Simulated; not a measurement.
Run on a (001) slab of PbTiO3 (cut from a parent of space group no. 221; 10 atoms in the cell): self-consistent single point.

Computed with PBE, PAW files (plane waves).

The change in words: vacuum of 5 angstrom (first run: 12 Å). Reference geometry:
```xyz
10
Lattice="3.8850 0.0000 0.0000 0.0000 3.8850 0.0000 0.0000 0.0000 17.9550" Properties=species:S:1:pos:R:3 pbc="T T T"
Ti     1.9425     1.9425     6.0000
Ti     1.9425     1.9425     9.9700
Pb     0.0000     0.0000     7.9850
Pb     0.0000     0.0000    11.9550
O      1.9425     0.0000     6.0000
O      0.0000     1.9425     6.0000
O      1.9425     1.9425     7.9850
O      1.9425     0.0000     9.9700
O      0.0000     1.9425     9.9700
O      1.9425     1.9425    11.9550
```

Reference input (self-consistent single point, DFT, PBE, plane waves, PAW files): basis.ecutwfc = 420 eV; kpoints.mp_grid.grid = 5 5 1; hamiltonian.xc = pbe; hamiltonian.pseudopotentials = {kind: paw} (the program's default PAW files); scf.occupations.method = fermi_dirac; scf.occupations.width = 0.1 eV; efield.axis = 3; efield.dipole_correction = true. This run's input differs from it in these lines:

Input:
```diff
@@ -4,14 +4,14 @@
     - [0.000000, 3.885042, 0.000000]
-    - [0.000000, 0.000000, 17.955000]
+    - [0.000000, 0.000000, 10.954991]
   atoms:
-    - { symbol: Ti, position: [0.500000, 0.500000, 0.334169] }
-    - { symbol: Ti, position: [0.500000, 0.500000, 0.555277] }
-    - { symbol: Pb, position: [0.000000, 0.000000, 0.444723] }
-    - { symbol: Pb, position: [0.000000, 0.000000, 0.665831] }
-    - { symbol: O, position: [0.500000, 0.000000, 0.334169] }
-    - { symbol: O, position: [0.000000, 0.500000, 0.334169] }
-    - { symbol: O, position: [0.500000, 0.500000, 0.444723] }
-    - { symbol: O, position: [0.500000, 0.000000, 0.555277] }
-    - { symbol: O, position: [0.000000, 0.500000, 0.555277] }
-    - { symbol: O, position: [0.500000, 0.500000, 0.665831] }
+    - { symbol: Ti, position: [0.500000, 0.500000, 0.228206] }
+    - { symbol: Ti, position: [0.500000, 0.500000, 0.590598] }
+    - { symbol: Pb, position: [0.000000, 0.000000, 0.409402] }
+    - { symbol: Pb, position: [0.000000, 0.000000, 0.771794] }
+    - { symbol: O, position: [0.500000, 0.000000, 0.228206] }
+    - { symbol: O, position: [0.000000, 0.500000, 0.228206] }
+    - { symbol: O, position: [0.500000, 0.500000, 0.409402] }
+    - { symbol: O, position: [0.500000, 0.000000, 0.590598] }
+    - { symbol: O, position: [0.000000, 0.500000, 0.590598] }
+    - { symbol: O, position: [0.500000, 0.500000, 0.771794] }
 basis:
```

Output, abridged:

```
SCF iter   1: F=—  HF=-32243.612263 eV  |F-HF|=—  |Δ(HF+E_count)|=         —  Δρ=1.80e-1  dr2=6.11e1  ethr=3.10e-3  p=-0.041 e·Å  D=-4.44e-2 V/Å  ΔV_dip=0.49 eV  dr2_dipole=9.69e-2  V_vac-E_F(+/−)=5.60/5.80 eV  ⟨swp⟩=5.8  Hψ=1156  notcnv=0
all-band conjugate gradients solve this SCF's bands
efield: sawtooth ramp at fractional position 0.9500 (placed from the atoms, in the widest stretch of the axis that holds none …
   [... lines left out ...]
WARN: efield: at this solve's end the planar-averaged density reaches 1.09e-1 e/Å³ inside the ramp window [0.8587, 0.1413] (bound 1e-5 e/Å³) …
SCF 1 converged in 15 iterations: F = -32227.915351 eV  dr2 = 8.23e-8
the forces of this run sum to 4.285e-2 eV/Å along one axis, over √10 times 1.000e-2 eV/Å (the walk's relax.f_tol, or that key's default on a run that moves no …
Free energy (F): -32227.915351 eV
Internal energy: -32227.915041 eV  (E = F + TS)
E sigma→0 (E₀):  -32227.915196 eV
Entropy (-TS):   -0.000311 eV (-0.031 meV/atom)
Fermi energy:    7.781637 eV
Dipole field:    D = 0.080505 V/Å  (p = 0.073564 e·Å, saw-weighted, corrected)
Work function:   Φ+ = withheld (plateau slope 9.7e0 eV/Å)   Φ− = withheld (plateau slope 3.6e0 eV/Å)
Levels:          The Fermi level and band energies are counted from a zero that moves with the ramp; work functions are not
   [... lines left out ...]
  atom   4  Pb    -0.00000000     0.00000000    -0.48195652
  atom   5  O      0.00000000     0.00000000    -0.62186349
  atom   6  O     -0.00000000     0.00000000    -0.62186349
  atom   7  O     -0.00000000     0.00000000    -1.15720444
  atom   8  O      0.00000000     0.00000000     0.17666700
  atom   9  O     -0.00000000     0.00000000     0.17666700
  atom  10  O      0.00000000     0.00000000    -0.28548401
```

The run converged in 15 iterations. Against the reference run the free energy stays essentially unchanged (within 1 meV/atom), the largest force goes from 2.248 to 2.233 eV/Å and the gap on the mesh hardly changes (1.444 to 1.446 eV).

The starting cell has typed, rounded lattice constants, without a prior relaxation at this level. The slab is cut from that crystal, and its faces are unrelaxed. Its lattice was rescaled in the plane by a random factor within 2.5 % of one. Spin-orbit coupling is off. Spin polarisation is off, though cut faces can carry moments; a gap of a slab can lie between surface states. Forces in this geometry exceed 1 eV/Å.
